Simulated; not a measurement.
This concerns the energy of configuration A over configuration B. The value is E(A) − E(B).

Cell A: a stack of composition Ca4Si16HF7 built on Si (diamond, Fd-3m) (111), with 16 atoms on that crystal's sites, 28 atoms, hexagonal cell of 3.87 Å (13.0 Å²), symmetry P3m1 within 0.02 Å, 37.1 Å thick under 16 Å of vacuum, in-plane vectors held at the crystal's, which may strain the added film; planes from bottom to top: H | Si × 16 | Ca | F × 2 | Ca | F × 2 | Ca | F × 2 | Ca | F, its two faces unlike (dipole correction applied); spin state with PBE: run without spin, k-point mesh 9×9×1.
```yaml
crystal:
  lattice:
    - [3.86767, 0.00000, 0.00000]
    - [1.93383, 3.34950, 0.00000]
    - [0.00000, 0.00000, 53.18197]
  atoms:
    - { symbol: Si, position: [0.00000, 0.00000, 0.18011] }
    - { symbol: Si, position: [0.33333, 0.33333, 0.19442] }
    - { symbol: Si, position: [0.33333, 0.33333, 0.23890] }
    - { symbol: Si, position: [0.66667, 0.66667, 0.25375] }
    - { symbol: Si, position: [0.66667, 0.66667, 0.29827] }
    - { symbol: Si, position: [0.00000, 0.00000, 0.31310] }
    - { symbol: Si, position: [0.00000, 0.00000, 0.35763] }
    - { symbol: Si, position: [0.33333, 0.33333, 0.37245] }
    - { symbol: Si, position: [0.33333, 0.33333, 0.41700] }
    - { symbol: Si, position: [0.66667, 0.66667, 0.43182] }
    - { symbol: Si, position: [0.66667, 0.66667, 0.47636] }
    - { symbol: Si, position: [0.00000, 0.00000, 0.49118] }
    - { symbol: Si, position: [0.00000, 0.00000, 0.53573] }
    - { symbol: Si, position: [0.33333, 0.33333, 0.55044] }
    - { symbol: Si, position: [0.33333, 0.33333, 0.59479] }
    - { symbol: Si, position: [0.66667, 0.66667, 0.61175] }
    - { symbol: Ca, position: [0.33333, 0.33333, 0.65311] }
    - { symbol: F, position: [0.00000, 0.00000, 0.66810] }
    - { symbol: F, position: [0.33333, 0.33333, 0.69838] }
    - { symbol: Ca, position: [0.00000, 0.00000, 0.71351] }
    - { symbol: F, position: [0.66667, 0.66667, 0.72869] }
    - { symbol: F, position: [0.00000, 0.00000, 0.75860] }
    - { symbol: Ca, position: [0.66667, 0.66667, 0.77376] }
    - { symbol: F, position: [0.33333, 0.33333, 0.78903] }
    - { symbol: F, position: [0.66667, 0.66667, 0.81855] }
    - { symbol: Ca, position: [0.33333, 0.33333, 0.83379] }
    - { symbol: F, position: [0.00000, 0.00000, 0.84930] }
    - { symbol: H, position: [0.00000, 0.00000, 0.15182] }
```

Cell B: a stack of composition Ca4Si16HF7 built on Si (diamond, Fd-3m) (111), with 16 atoms on that crystal's sites, 28 atoms, hexagonal cell of 3.87 Å (13.0 Å²), symmetry P3m1 within 0.02 Å, 37.3 Å thick under 16 Å of vacuum, in-plane vectors held at the crystal's, which may strain the added film; planes from bottom to top: H | Si × 16 | Ca | F × 2 | Ca | F × 2 | Ca | F × 2 | Ca | F, its two faces unlike (dipole correction applied); spin state with PBE: run without spin, k-point mesh 9×9×1.
```
CELL_PARAMETERS angstrom
      3.86767     0.00000     0.00000
      1.93383     3.34950     0.00000
      0.00000     0.00000    53.18197
ATOMIC_POSITIONS crystal
  Si 0.00000 0.00000 0.17858
  Si 0.33333 0.33333 0.19289
  Si 0.33333 0.33333 0.23736
  Si 0.66667 0.66667 0.25222
  Si 0.66667 0.66667 0.29674
  Si 0.00000 0.00000 0.31158
  Si 0.00000 0.00000 0.35611
  Si 0.33333 0.33333 0.37095
  Si 0.33333 0.33333 0.41548
  Si 0.66667 0.66667 0.43032
  Si 0.66667 0.66667 0.47486
  Si 0.00000 0.00000 0.48970
  Si 0.00000 0.00000 0.53425
  Si 0.33333 0.33333 0.54898
  Si 0.33333 0.33333 0.59338
  Si 0.66667 0.66667 0.61004
  Ca 0.33333 0.33333 0.65386
  F  0.66667 0.66667 0.67138
  F  0.33333 0.33333 0.70011
  Ca 0.66667 0.66667 0.71593
  F  0.00000 0.00000 0.73108
  F  0.66667 0.66667 0.76114
  Ca 0.00000 0.00000 0.77630
  F  0.33333 0.33333 0.79156
  F  0.00000 0.00000 0.82109
  Ca 0.33333 0.33333 0.83632
  F  0.66667 0.66667 0.85184
  H  0.00000 0.00000 0.15028
```

All numbers come from an electronic-structure code, plane waves with PAW, its PAW set soft_1, cutoff 420 eV. The structures are at rest with PBE, within the held lattices; other levels are single points on them. HSE06 runs on coarser k-point meshes, mended by the PBE difference between the two meshes. Neutral cells; Fermi-Dirac smearing of at most 0.05 eV in the solids, energies taken to zero width. The lattices are those relaxed with PBE or held as stated, so at other levels the solids can be strained, which adds to the spread. Larger cells are relaxed from a start prepared with the learned potential CHGNet till forces fall under 0.03 eV/Å, which some starts already meet. A dispersion term (D3(BJ), or D4 for r2SCAN) was computed beside these levels and is taken off wherever the name lacks it. Space groups of crystals are read within 0.01 Å. No zero-point or thermal terms. The structures are the rest points that the relaxations reached, not proven lowest. Values are for these cell sizes. Cell A has symmetry P3m1 within 0.02 Å and got no random move, so less symmetric positions, which may lie lower, weren't tried. Cell B has symmetry P3m1 within 0.02 Å and got no random move, so less symmetric positions, which may lie lower, weren't tried.

**Question.** Estimate the value that HSE06 returns for this input.

**Answer.** -0.53 eV for A less B, so A lies lower.

**Question.** What do the other levels give, and how wide is the spread?

**Answer.** 
| Method | value (eV) | less HSE06 |
|---|---|---|
| PBE | -0.47 | 0.06 |

The levels shown span 0.06 eV, from HSE06 (-0.53) to PBE (-0.47).
